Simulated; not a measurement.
The reference is Cu3N (space group Pm-3m, No. 221; a = 3.787 Å). Axes: x, y, z lie along the cube axes.

Method: r2SCAN, PAW, cutoff 500 eV, no SOC.

It is then changed as follows: the cell is scaled by 0.9940 in all directions, atoms relaxed at fixed cell.

Problem. Predict the stress tensor and what it implies for the stiffness.

Solution. Stress of the strained cell less that of the base (GPa, compression positive):
```
   2.43    0.00    0.00
   0.00    2.43    0.00
   0.00    0.00    2.43
```

Then B = −ΔP/(ΔV/V₀) with ΔV/V₀ = -0.0179 gives secant stiffness values (nonlinear terms included at this strain): B ≈ 136 GPa.

Whether these cells are dynamically stable was not tested. The final runs are not spin-polarised.
